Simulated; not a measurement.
**A computed series for KNbO3: response to strain**

The reference is KNbO$_{3}$ (space group P4mm, No. 99; a = 3.993 Å, c = 4.223 Å). Axes: x, y, z lie along a, b, c of the conventional cell.

Strains are applied to the cell and any free atomic positions relax; under biaxial strain the out-of-plane vector relaxes too.

The values are results of an electronic-structure code, PBE, PAW, cutoff 420 eV, scalar-relativistic without spin-orbit coupling, not measurements.

Candidates:
(a) isotropic strain −2.81 %
(b) isotropic strain −1.72 %
(c) biaxial strain +0.76 %, plane normal [001], relaxed out of plane

Notes on the quantities. energy relative to the base: free energy F.

Task: Order them by energy relative to the base, lowest first.

Result: (c) biaxial strain +0.76 %, plane normal [001], relaxed out of plane (+1.4 meV/atom), (b) isotropic strain −1.72 % (+15 meV/atom), (a) isotropic strain −2.81 % (+43 meV/atom)

Stability against distortions was not tested. This is not the structure that KNbO3 has at room temperature and ambient pressure.
